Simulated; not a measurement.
# Several settings converged on the (110) slab of BP (cut from a parent of space group no. 216; 12 atoms in the cell)

```
BP
1.0
    4.56270     0.00000     0.00000
    0.00000     3.22632     0.00000
    0.00000     0.00000    22.06580
B P
6 6
Direct
  0.00000   0.75000   0.39034
  0.50000   0.25000   0.31723
  0.00000   0.75000   0.53655
  0.50000   0.25000   0.46345
  0.00000   0.75000   0.68277
  0.50000   0.25000   0.60966
  0.25000   0.75000   0.31723
  0.75000   0.25000   0.39034
  0.25000   0.75000   0.46345
  0.75000   0.25000   0.53655
  0.25000   0.75000   0.60966
  0.75000   0.25000   0.68277
```

Base method: PBE (plane waves, PAW).

Base settings: basis.ecutwfc = 420 eV; kpoints.mp_grid.grid = 5 7 1; hamiltonian.xc = pbe; hamiltonian.pseudopotentials = {kind: paw} (the program's default PAW files); scf.occupations.method = fermi_dirac; scf.occupations.width = 0.05 eV.

The count of work is k-points × plane waves × bands × iterations; it is no time. 

**The vacuum**

The mesh stays at the base's, so the ladder's end is converged at best in this setting alone.

Only quantities that move along the ladder and can be compared are tabulated.

| vacuum between outermost atoms (Å) | free energy less the last step's (meV/atom) | largest difference of a force vector from the last step's (eV/Å) | count of work / last |
|---|---|---|---|
| 3.0 | -59.49 | 1.528 | 0.25 |
| 4.0 | -5.01 | 0.158 | 0.32 |
| 5.0 | -1.00 | 0.034 | 0.34 |
| 6.0 | -0.46 | 0.009 | 0.37 |
| 7.0 | -0.18 | 0.002 | 0.39 |
| 8.0 | -0.05 | 0.001 | 0.42 |
| 10.0 | -0.01 | 0.000 | 0.48 |
| 12.0 | 0.00 | 0.000 | 0.53 |
| 14.0 | 0.00 | 0.000 | 0.58 |
| 17.0 | 0.00 | 0.000 | 0.66 |
| 20.0 | 0.00 | 0.000 | 0.74 |
| 25.0 | 0.00 | 0.000 | 0.87 |
| 30.0 | 0.00 | 0.000 | 1.0 |

Smallest vacuum between outermost atoms (Å) that holds the forces within 0.02 eV/Å of the last step, with all finer ones: 6.0, at 0.37 of the last step's count of work; the step before is off by 0.034 eV/Å.

Smallest vacuum between outermost atoms (Å) that holds the free energy within 2 meV/atom of the last step, with all finer ones: 5.0, at 0.34 of the last step's count of work; the step before is off by 5.0 meV/atom.

**The depth of the slab**

On a (110) slab of BP (cut from a parent of space group no. 216; 4 atoms in the cell), and deeper slabs.

Surface energy = (E_slab − N e_bulk)/2A, with e_bulk from the bulk crystal on its finest mesh (413 k-points); errors per atom of slab and bulk, whose meshes differ, grow with N.

The mesh stays at the base's, so the ladder's end is converged at best in this setting alone.

Only quantities that move along the ladder and can be compared are tabulated.

| atoms | unrelaxed surface energy (J/m²) | count of work / last |
|---|---|---|
| 4 | 2.265 | 0.025 |
| 8 | 2.748 | 0.071 |
| 12 | 2.799 | 0.14 |
| 16 | 2.806 | 0.24 |
| 20 | 2.808 | 0.34 |
| 24 | 2.809 | 0.51 |
| 28 | 2.810 | 0.66 |
| 36 | 2.812 | 1.0 |

Smallest size that holds the unrelaxed surface energy within 0.1 J/m² of the last step, with all finer ones: 8, at 0.071 of the last step's count of work; the step before is off by 0.55 J/m².

On the base run: the starting cell has typed, rounded lattice constants, without a prior relaxation at this level. The slab is cut from that crystal, and its faces are unrelaxed. Its lattice was rescaled by up to half a per cent. Spin polarisation is off, though cut faces can carry moments. In the base run, forces exceed 1 eV/Å.

Keys are those of the program.
